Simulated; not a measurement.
The reference is KNbO$_{3}$ in the cubic perovskite structure (space group Pm-3m, No. 221; a = 4.0264 Å).

Structures relaxed with the program, PBE, PAW, cutoff 420 eV, no spin-orbit coupling.

Base:

Simulated powder pattern, Cu Kα1, λ = 1.54056 Å (kinematic, ideal powder, no thermal factors, no anomalous dispersion; the 10 strongest lines at most, above 2 %, up to 2θ = 90°):

```json
[
 {"2θ (°)": "22.06", "I/Imax (%)": "44", "hkl": "(100)"},
 {"2θ (°)": "31.39", "I/Imax (%)": "100", "hkl": "(110)"},
 {"2θ (°)": "44.99", "I/Imax (%)": "41", "hkl": "(200)"},
 {"2θ (°)": "50.65", "I/Imax (%)": "18", "hkl": "(210)"},
 {"2θ (°)": "55.89", "I/Imax (%)": "37", "hkl": "(211)"},
 {"2θ (°)": "65.52", "I/Imax (%)": "23", "hkl": "(220)"},
 {"2θ (°)": "70.05", "I/Imax (%)": "8.4", "hkl": "(221)"},
 {"2θ (°)": "74.45", "I/Imax (%)": "16", "hkl": "(310)"},
 {"2θ (°)": "83.01", "I/Imax (%)": "7.7", "hkl": "(222)"},
 {"2θ (°)": "87.22", "I/Imax (%)": "3.8", "hkl": "(320)"}
]
```

After one change:

Simulated powder pattern, Cu Kα1, λ = 1.54056 Å (kinematic, ideal powder, no thermal factors, no anomalous dispersion; the 10 strongest lines at most, above 2 %, up to 2θ = 90°):

| 2θ (°) | I/Imax (%) |
|---|---|
| 22.09 | 67 |
| 22.22 | 60 |
| 28.89 | 41 |
| 28.99 | 46 |
| 31.54 | 100 |
| 37.26 | 69 |
| 45.06 | 33 |
| 45.34 | 38 |
| 49.59 | 56 |
| 60.08 | 30 |

Task: Which of these changes matches the shifts?
A) x(Se) = 0.333, 10 atoms, Pmm2
B) x(Se) = 0.667, 10 atoms, Imma
C) x(Se) = 0.167, 10 atoms, Pmmm
D) x(Se) = 0.167, 10 atoms, P4/mmm

Result: C, x(Se) = 0.167, 10 atoms, Pmmm. Its volume per atom is 15.50 Å³ against 13.06 Å³, and its space group is Pmmm (No. 47).

These are small ordered cells, not random alloys; other orderings at the same x differ. Whether these cells are dynamically stable was not tested. No Hubbard U is applied, and correlation can decide whether such a compound is a metal. All final runs are without spin polarisation. Many cubic perovskites are stable only at high temperature; tilts and polar distortions were not tested. Under x(Se) = 0.167, 10 atoms, Pmmm, x(Se) = 0.333, 10 atoms, Pmm2 and x(Se) = 0.167, 10 atoms, P4/mmm the cell changed shape so far that it is another structure. This is not the structure that KNbO3 has at room temperature and ambient pressure.
